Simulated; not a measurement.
The starting structures come from a database of crystals and need not be the phases stable at ambient conditions.

 Where the default PAW files enter, the runs use the earlier of the program's two default sets.

# Evanescent states of GaS (P6_3/mmc, not sure to be the ambient phase, 8 atoms a cell, 21.6 Å³ an atom) along the normal of (100)

All values below come from PBEsol (plane waves, PAW).

The gap is the functional's own. No spin-orbit coupling. Mid-gap values are interpolated on the energy grid.

Energies count from the valence-band top; κ is the least over a 8×2 mesh across the current.

| E (eV) | κ (1/Å) | where |
|---|---|---|
| 0.04 | 0.176 | Γ |
| 0.14 | 0.176 | Γ |
| 0.23 | 0.176 | Γ |
| 0.32 | 0.175 | Γ |
| 0.41 | 0.173 | Γ |
| 0.49 | 0.170 | Γ |
| 0.58 | 0.167 | Γ |
| 0.68 | 0.163 | Γ |
| 0.77 | 0.158 | Γ |
| 0.85 | 0.152 | Γ |
| 0.94 | 0.145 | Γ |
| 1.03 | 0.137 | Γ |
| 1.12 | 0.127 | Γ |
| 1.22 | 0.115 | Γ |
| 1.30 | 0.100 | Γ |
| 1.40 | 0.063 | off Γ |

Q: How thick must the barrier be to attenuate the transmission by 10^4 when the electrodes' Fermi level lies at 1.12 eV, and what attenuation does that film give at 0.94 eV?

A: d = 4 ln 10 / (2 × 0.127) = 36.3 Å. At 0.94 eV it gives 4 × 0.145/0.127 = 4.6 decades.
